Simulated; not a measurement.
We consider rutile FeF2, described by r²SCAN-D4 (PAW).

Settings: plane-wave cutoff 560 eV, 12×12×16 k mesh (along the axes of the cell as run), Fermi–Dirac smearing 0.05 eV, spin-polarised with parallel moments, scalar-relativistic PAW data made under PBE.

Cell (relaxed at this level):

```
CELL_PARAMETERS angstrom
      4.64178     0.00000     0.00000
      0.00000     4.64178     0.00000
      0.00000     0.00000     3.33859
ATOMIC_POSITIONS crystal
  Fe 0.00000 0.00000 0.00000
  Fe 0.50000 0.50000 0.50000
  F  0.30142 0.30142 0.00000
  F  0.80142 0.19858 0.50000
  F  0.19858 0.80142 0.50000
  F  0.69858 0.69858 0.00000
```
Starting moments (μB, in the order of the record's atoms Fe Fe F F F F): 4.0 4.0 0.0 0.0 0.0 0.0.

Question: Give the computed bulk modulus B0, band gap, Γ–Γ gap and pressure derivative B′ of the bulk modulus.

Answer: 
* **bulk modulus B0**: 112 GPa
* **band gap**: 1.09 eV (on the SCF k mesh)
* **Γ–Γ gap**: 1.56 eV
* **pressure derivative B′ of the bulk modulus**: 4.4

Measured, for comparison: band gap 3.4 eV (temperature not stated, not corrected to a static lattice; as tabulated in Kim et al. (2020), doi:10.1038/s41597-020-00723-8). Computed (rounded) less measured: band gap -2.31 eV.

Note: the magnetic order was assumed, not searched for or taken from measurement; the relaxation could not lower the start's symmetry, so the cell can be a saddle point above a distorted one; without U or exact exchange, gaps and moments of open d shells tend to come out too small; the bulk modulus comes from volumes at which shape and atoms were relaxed.

Cost on a shared machine: around 80 core-minutes (rough).
